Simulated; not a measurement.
## Brucite Mg(OH)2 (model structure)

All values below come from PBE (plane waves, PAW).

Cell: relaxed at this level.

```json
{
  "interlayer_binding_energy": "9.8 meV/Å²",
  "layer_repeat_distance": "4.832 Å",
  "gap_between_the_layers": "0.815 Å"
}
```

A model structure was made by putting elements into a prototype or built by hand; here it ended with the formula and space group of a phase in our tables.
